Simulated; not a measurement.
AlP under load (space group R3m), r2SCAN with spin-orbit coupling, rigid bands. Condition of this run: uniaxial stress along [111] of -1 GPa (compression positive) (the target of the relaxation). Band gap 1.89 eV, N_c = 1.68e19 cm⁻³ and N_v = 3.59e19 cm⁻³ at 300 K, direction-averaged conductivity masses of 0.339 mₑ (electrons) and 0.666 mₑ (holes). Take k_BT = 0.02585 eV.

Question: What thermal injection velocity √(2k_BT/πm) limits a ballistic channel?

Answer: 9.24e6 cm/s for electrons and 6.59e6 cm/s for holes, a ratio of √(m_h/m_e) = 1.40, for dilute carriers. This is an estimate from the averaged masses: under [111] stress the hole mass depends on direction, so the velocity depends on how the channel is oriented.

Question: What built-in voltage has an abrupt junction with N_A = 1e16 and N_D = 1e17 cm⁻³, all dopants ionised?

Answer: V_bi = E_g/e − (k_BT/e) ln(N_c N_v/(N_A N_D)) = 1.89 − 0.02585 × 13.31 = 1.55 V, for the computed gap.

Question: A film of it is 3 nm thick. Estimate the confinement energies in an infinite well.

Answer: ħ²π²/(2m t²) = 0.376 eV·nm²/(m/mₑ × t²) gives 123 meV for electrons and 62.7 meV for holes, so the gap would widen to about 2.08 eV. Finite barriers and nonparabolic bands lower this, and with several valleys or bands the heaviest mass along the normal sets the lowest level, not this average.

Rigid bands with the computed gap; masses take one relaxation time for all states.
